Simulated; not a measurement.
**Rock-salt GaP (model structure)**

The numbers are results of PBE (plane waves, PAW), not measurements.

Run with plane-wave cutoff 500 eV, 14×14×14 k mesh, Fermi–Dirac smearing 0.05 eV, scalar-relativistic PAW data made under PBE.

Cell (relaxed at this level):

```
GaP
1.0
    0.00000     2.57895     2.57895
    2.57895     0.00000     2.57895
    2.57895     2.57895     0.00000
Ga P
1 1
Direct
  0.00000   0.00000   0.00000
  0.50000   0.50000   0.50000
```

- band gap = none

Note: the cell keeps the symmetry of its start, so it can be a saddle point.

Spin–orbit coupling is not included.

A model structure was made by putting elements into a prototype or built by hand; it is no filed structure, need not be a known phase, and can be a saddle point held by its symmetry.

The program is a quantum-chemistry and plane-wave code.
